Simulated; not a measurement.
Cell and atoms of liquid or glassy (it is in mid-quench) germanium oxide (Ge18O36): The frame is taken from the quench, at a set temperature of 1667 K (mean kinetic temperature of the ramp that ends there 1628 K), run with the CHGNet potential and a short-range wall. O atoms were pushed apart under 1.9 Å during the dynamics, to hinder bonds among them. The volume is set by the preparation, not predicted. It is a model cell: composition and starting density were chosen by hand, and all elements were melted together. The stretch lasted under a few ps.

```
CELL_PARAMETERS angstrom
      9.44892     0.00000     0.00000
      0.00000     9.44892     0.00000
      0.00000     0.00000     9.44892
ATOMIC_POSITIONS crystal
  Ge 0.32494 0.72101 0.55286
  Ge 0.30324 0.29662 0.07509
  Ge 0.87656 0.34656 0.63962
  Ge 0.17515 0.20535 0.60787
  Ge 0.79253 0.73035 0.33449
  Ge 0.80660 0.05971 0.82557
  Ge 0.64426 0.93861 0.59353
  Ge 0.14004 0.17641 0.26828
  Ge 0.65054 0.21200 0.43180
  Ge 0.09943 0.79174 0.31259
  Ge 0.72301 0.46148 0.89484
  Ge 0.05519 0.89661 0.04285
  Ge 0.39213 0.41121 0.75878
  Ge 0.55537 0.53906 0.37571
  Ge 0.80204 0.22688 0.13587
  Ge 0.20387 0.91272 0.76207
  Ge 0.59438 0.73288 0.08913
  Ge 0.52864 0.06430 0.99145
  O  0.76546 0.81854 0.16076
  O  0.80985 0.94275 0.67163
  O  0.07479 0.72681 0.14296
  O  0.28134 0.42375 0.94223
  O  0.68061 0.13475 0.25899
  O  0.95789 0.72297 0.41626
  O  0.53311 0.63021 0.53909
  O  0.56423 0.37371 0.38589
  O  0.81662 0.50074 0.74265
  O  0.94857 0.25162 0.24860
  O  0.15861 0.77376 0.65134
  O  0.73986 0.55844 0.32255
  O  0.11025 0.08149 0.72942
  O  0.81896 0.23187 0.51492
  O  0.95009 0.99822 0.94721
  O  0.18670 0.09910 0.09191
  O  0.59025 0.00805 0.83204
  O  0.71298 0.12087 0.01148
  O  0.00338 0.96011 0.26089
  O  0.34086 0.24822 0.66772
  O  0.54546 0.38878 0.86218
  O  0.05760 0.35526 0.58479
  O  0.49317 0.90985 0.08935
  O  0.33895 0.56353 0.69101
  O  0.48030 0.64479 0.19675
  O  0.65257 0.64445 0.92562
  O  0.54824 0.10761 0.54359
  O  0.45161 0.18434 0.10207
  O  0.68152 0.82910 0.45003
  O  0.83109 0.24665 0.79322
  O  0.19393 0.13426 0.43937
  O  0.19036 0.84863 0.92409
  O  0.40397 0.87708 0.64610
  O  0.77759 0.39153 0.05404
  O  0.23840 0.34295 0.24872
  O  0.25622 0.74210 0.37269
```

Calculation: PBE, scalar-relativistic without spin-orbit coupling (plane waves to 420 eV, PAW). Sampling: the zone centre alone; Fermi-Dirac width 0.1 eV; no spin polarisation.

Question: What static pressure (without the ions' kinetic part) does the frame have on this sampling and cutoff?

Answer: 0.78 GPa

Question: List the forces that the calculation returns.

Answer: 
```csv
atom,Fx,Fy,Fz
Ge1,1.34,-0.47,2.57
Ge2,-0.77,-0.19,-0.24
Ge3,1.53,1.49,1.97
Ge4,-1.24,1.20,-1.03
Ge5,0.99,2.64,-1.00
Ge6,-0.99,-0.10,2.10
Ge7,-3.57,0.13,-0.77
Ge8,-3.41,-0.55,-1.46
Ge9,0.33,-0.19,-2.55
Ge10,-4.34,1.80,0.12
Ge11,-3.17,1.43,0.46
Ge12,1.17,-0.92,4.81
Ge13,-0.60,-0.98,2.36
Ge14,0.55,8.46,-1.64
Ge15,0.11,-0.57,2.48
Ge16,0.88,0.75,-4.14
Ge17,1.89,2.57,-1.29
Ge18,0.99,-1.86,2.01
O19,-1.19,-1.94,0.80
O20,0.93,0.82,1.43
O21,0.05,0.23,-2.60
O22,0.30,-1.22,-0.76
O23,0.32,1.44,1.73
O24,0.55,-0.28,0.31
O25,-2.26,0.00,-1.99
O26,-0.79,-7.80,0.87
O27,1.17,-0.05,-2.34
O28,1.43,-0.38,-0.58
O29,-0.15,-0.38,-1.17
O30,-0.71,-0.99,0.26
O31,0.58,-1.47,0.45
O32,-1.39,-0.31,-1.64
O33,-3.01,1.64,-2.58
O34,-0.01,1.62,1.18
O35,1.45,-0.47,-3.44
O36,1.73,-0.53,-1.72
O37,2.60,-0.06,-0.83
O38,1.54,1.47,1.18
O39,0.86,-0.88,-0.67
O40,0.03,-0.18,0.93
O41,0.38,-1.73,-0.60
O42,-1.65,1.90,-1.13
O43,-0.40,-2.45,2.83
O44,0.24,0.02,0.99
O45,1.01,-1.59,0.36
O46,-0.67,1.99,-0.05
O47,-0.63,1.17,0.16
O48,0.26,-1.62,0.78
O49,0.22,-1.08,-0.08
O50,0.90,-0.69,2.02
O51,0.19,-0.07,-0.18
O52,0.46,0.78,0.57
O53,0.37,-0.52,-1.28
O54,3.63,-1.03,2.02
```
(forces in eV/Å)
